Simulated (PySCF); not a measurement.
PySCF 2.14.0, WB97X/def2-svp: Sn(Br)2 ([Br][Sn][Br]), 3 atoms. The geometry is a generated start, not checked to be a minimum at this level.

```json
{
 "task": "energy",
 "method": "wb97x",
 "basis": "def2-svp",
 "mol.max_memory": "7000 MB",
 "mf.init_guess": "minao (default)",
 "mf.DIIS": "CDIIS (default)",
 "mf.diis_space": "8 (default)",
 "mf.conv_tol": "1e-09 (default)",
 "mf.grids.level": "3 (default)",
 "effective_core_potentials": "those of the basis set, past Kr",
 "basis functions (reference run)": "90",
 "grid points (reference run)": "62808"
}
```

```xyz
3

Sn     0.0564    -0.0394     1.0831
Br     0.9926     1.6880    -0.5341
Br    -1.0490    -1.6486    -0.5491
```
Charge 0, spin multiplicity 1.

The reference run uses exact four-centre integrals. Each setting ran once; only counts and results are compared.

Settings tried, all else as in the reference:
- COSX exchange (sgx_fit, pjs) with fitted J, mf.with_df.grids_level_i = 1, mf.with_df.grids_level_f = 3
- density fitting, auxbasis = autoaux
- density fitting, auxbasis = def2-universal-jfit
- COSX exchange (sgx_fit, pjs) with fitted J, mf.with_df.grids_level_i = 1, mf.with_df.grids_level_f = 2 (default)
- density fitting of J alone, exact K
- COSX exchange (sgx_fit, pjs) with fitted J, mf.with_df.grids_level_i = 1, mf.with_df.grids_level_f = 1
- density fitting
- COSX exchange (sgx_fit, pjs) with fitted J, mf.with_df.grids_level_i = 1, mf.with_df.grids_level_f = 4

Task: Which settings reproduce the reference to 1.0 meV/atom in energy?

Result: Within it: density fitting, auxbasis = autoaux; density fitting; density fitting of J alone, exact K; COSX exchange (sgx_fit, pjs) with fitted J, mf.with_df.grids_level_i = 1, mf.with_df.grids_level_f = 4; COSX exchange (sgx_fit, pjs) with fitted J, mf.with_df.grids_level_i = 1, mf.with_df.grids_level_f = 2 (default); COSX exchange (sgx_fit, pjs) with fitted J, mf.with_df.grids_level_i = 1, mf.with_df.grids_level_f = 3. Outside: COSX exchange (sgx_fit, pjs) with fitted J, mf.with_df.grids_level_i = 1, mf.with_df.grids_level_f = 1; density fitting, auxbasis = def2-universal-jfit.

```tsv
setting	energy against the reference
density fitting, auxbasis = autoaux	−0.076 meV/atom
density fitting	−0.19 meV/atom
density fitting of J alone, exact K	−0.50 meV/atom
COSX exchange (sgx_fit, pjs) with fitted J, mf.with_df.grids_level_i = 1, mf.with_df.grids_level_f = 4	−0.51 meV/atom
COSX exchange (sgx_fit, pjs) with fitted J, mf.with_df.grids_level_i = 1, mf.with_df.grids_level_f = 2 (default)	−0.56 meV/atom
COSX exchange (sgx_fit, pjs) with fitted J, mf.with_df.grids_level_i = 1, mf.with_df.grids_level_f = 3	−0.60 meV/atom
COSX exchange (sgx_fit, pjs) with fitted J, mf.with_df.grids_level_i = 1, mf.with_df.grids_level_f = 1	−1.5 meV/atom
density fitting, auxbasis = def2-universal-jfit	+67000 meV/atom
```

Total energies are compared; such shifts often cancel in part in energy differences. sgx_fit (COSX, pjs=True) fits J as well, so its difference is the sum of the grid's shift in exchange and the fit's in Coulomb. def2-universal-jfit is made for Coulomb alone and misses functions that exchange needs. Also tried and not ranked: density fitting, auxbasis = def2-universal-jkfit (same energy as a listed run). The tolerance is a choice made for this comparison.
